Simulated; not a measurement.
Unnamed-code run on TiN2 (P1, 6 atoms in the cell): self-consistent single point.

Computed with PBEsol, PAW files made with PBE (plane waves; the unnamed code).

The change in words: atoms moved at random. Reference geometry:
```
TiN2
1.0
   -2.17406     2.17406     2.66190
    2.17406    -2.17406     2.66190
    2.17406     2.17406    -2.66190
Ti N
2 4
Direct
  0.25000   0.25000   0.00000
  0.75000   0.75000   0.00000
  0.11252   0.38748   0.50000
  0.88748   0.61252   0.50000
  0.38748   0.88748   0.27496
  0.61252   0.11252   0.72504
```

Reference input (self-consistent single point, DFT, PBEsol, plane waves, PAW files made with PBE): kpoints.mp_grid.grid = 9 9 9; hamiltonian.xc = pbesol; hamiltonian.pseudopotentials = {kind: paw} (the program's default PAW files); scf.occupations.method = fermi_dirac; scf.occupations.width = 0.1 eV. This run's input differs from it in these lines:

Unnamed-code input:
```diff
@@ -7,8 +7,8 @@
   atoms:
-    - { symbol: Ti, position_ang: [0.000000, 0.000000, 1.330952] }
-    - { symbol: Ti, position_ang: [0.000000, 0.000000, 3.992857] }
-    - { symbol: N, position_ang: [1.684806, 0.489249, 0.000000] }
-    - { symbol: N, position_ang: [0.489249, 1.684806, 2.661905] }
-    - { symbol: N, position_ang: [1.684806, -0.489249, 2.661905] }
-    - { symbol: N, position_ang: [0.489249, 2.663304, -0.000000] }
+    - { symbol: Ti, position_ang: [0.041977, -0.010435, 1.323052] }
+    - { symbol: Ti, position_ang: [0.010714, -0.013431, 4.016426] }
+    - { symbol: N, position_ang: [1.643507, 0.496811, 0.022158] }
+    - { symbol: N, position_ang: [0.466352, 1.758906, 2.645635] }
+    - { symbol: N, position_ang: [1.675509, -0.489875, 2.682934] }
+    - { symbol: N, position_ang: [0.510051, 2.606140, -0.042585] }
 kpoints:
```

Output, abridged:

```
SCF iter   1: F=—  HF=-6468.285793 eV  |F-HF|=—  |Δ(HF+E_count)|=         —  Δρ=8.32e-2  dr2=3.84e0  ethr=3.10e-3  ⟨swp⟩=4.9  Hψ=36086  notcnv=0
all-band conjugate gradients solve this SCF's bands
preconditioner: auto → Kerker (q_TF=auto, 2.668 Å⁻¹)
SCF iter   2: F=—  HF=-6467.672102 eV  |F-HF|=—  |Δ(HF+E_count)|=   6.14e-1  Δρ=4.62e-2  dr2=1.15e0  ethr=3.10e-3  ⟨swp⟩=2.0  Hψ=15128  notcnv=0
   [... lines left out ...]
SCF iter   5: F=—  HF=-6467.346039 eV  |F-HF|=—  |Δ(HF+E_count)|=   3.54e-4  Δρ=4.68e-4  dr2=9.16e-5  ethr=7.25e-6  ⟨swp⟩=2.7  Hψ=16891  notcnv=0
SCF iter   6: F=—  HF=-6467.346030 eV  |F-HF|=—  |Δ(HF+E_count)|=   8.54e-6  Δρ=8.91e-5  dr2=3.73e-6  ethr=2.08e-7  ⟨swp⟩=2.7  Hψ=15916  notcnv=0
SCF iter   7: F=—  HF=-6467.346030 eV  |F-HF|=—  |Δ(HF+E_count)|=   2.20e-7  Δρ=2.22e-5  dr2=1.95e-7  ethr=8.48e-9  ⟨swp⟩=2.5  Hψ=16727  notcnv=0
SCF iter   8: F=-6467.346030 eV  HF=-6467.346030 eV  |F-HF|=4.39e-9  |Δ(HF+E_count)|=   1.00e-8  Δρ=5.37e-6  dr2=1.03e-8  ethr=2.27e-10  ⟨swp⟩=5.0  Hψ=37453  notcnv=0
SCF 1 converged in 8 iterations: F = -6467.346030 eV  dr2 = 1.03e-8
Free energy (F): -6467.346030 eV
Internal energy: -6467.312861 eV  (E = F + TS)
E sigma→0 (E₀):  -6467.329445 eV
Entropy (-TS):   -0.033169 eV (-5.528 meV/atom)
Fermi energy:    14.862339 eV
--- Forces (eV/Å), atoms counted from 1 ---
  atom   1  Ti    -0.92625913     0.14516326     0.50322535
  atom   2  Ti    -0.34160990     0.30480960    -0.59893585
  atom   3  N      0.55061764     0.20032594    -0.39564849
  atom   4  N      0.75952698    -1.67726500     0.29473027
  atom   5  N      0.17609964    -0.15725400    -0.46854733
  atom   6  N     -0.21841077     1.18432667     0.66518135
--- Stress (GPa, compression-positive) ---
       -9.199278      -0.176365      -0.127290
       -0.176365      -5.341368       0.051775
       -0.127290       0.051775      -8.270826
  P = ⅓ Tr σ = -7.6038 GPa (-76.038 kbar)
  The stress holds the Pulay correction. Without it, at fixed plane waves, as pw.x and ABINIT print it: P = -8.0895 GPa
```

The run converged in 8 iterations. Against the reference run the free energy goes up by 29.4 meV/atom, the pressure goes from -9.82 to -7.60 GPa and the largest force goes from 0.093 to 1.865 eV/Å.

The starting cell comes from a database of computed structures (which also holds hypothetical and non-ambient phases and stackings), without a prior relaxation at this level. For this run, on top of that: atoms moved at random. Spin polarisation is off, so a magnetic state, if there is one, cannot be reached. With a pressure of about -8 GPa the cell is away from its equilibrium volume at this level. Forces in this geometry exceed 1 eV/Å. The unnamed code's pressure includes its estimate of the finite-basis (Pulay) stress.

Cost on one core of a shared machine: roughly 30 s.
